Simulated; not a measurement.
Starting structure for the (100) surface of rock-salt TiC, W on all Ti sites of the top plane (bottom of the slab: a bare face, its two planes held).

```
CELL_PARAMETERS angstrom
      3.06391     0.00000     0.00000
      0.00000     3.06391     0.00000
      0.00000     0.00000    27.00000
ATOMIC_POSITIONS crystal
  C  0.00000 0.00000 0.29917
  Ti 0.50000 0.50000 0.29917
  C  0.50000 0.50000 0.37942
  Ti 0.00000 0.00000 0.37942
  C  0.00000 0.00000 0.45966
  Ti 0.50000 0.50000 0.45966
  C  0.50000 0.50000 0.53990
  Ti 0.00000 0.00000 0.53990
  C  0.00000 0.00000 0.62014
  Ti 0.50000 0.50000 0.62014
  C  0.50000 0.50000 0.70083
  W  0.00000 0.00000 0.70083
```

Level of theory: PBE (plane waves to 420 eV, PAW).

Set-up: 12 atoms, 10.8 Å thick at the start with caps and adatoms (thin: gaps and levels are the slab's own); mesh 12x12x1; 0.1 eV smearing; dipole correction on; 4 atoms held, the rest relaxed; held to the start's symmetry, so lower structures may exist; no spin, no spin-orbit, no U. Held atoms (counted from 1): 1, 2, 3, 4.

**Question.** Which atoms move most when this structure relaxes, how far, and what energy is gained?

**Answer.** the energy falls by 0.39 eV. In PBE it is, or lies within 0.01 eV a 1x1 cell of, the lowest of the 2 structures of its composition computed so far; subsurface sites and larger cells were not tried. Moves over a fifth of the largest (Å, atoms counted from 1):

```tsv
atom	Δx	Δy	Δz
W12	0.00	0.00	-0.17
Ti10	0.00	0.00	-0.07
C11	0.00	0.00	0.07
```

Path of the relaxation:

| step | E − E_final (eV) | largest force component (eV/Å) |
|---|---|---|
| 1 | 0.392 | 3.118 |
| 2 | 0.060 | 1.344 |
| 3 | 0.005 | 0.222 |
| 4 | 0.000 | 0.065 |
| 5 | 0.000 | 0.018 |
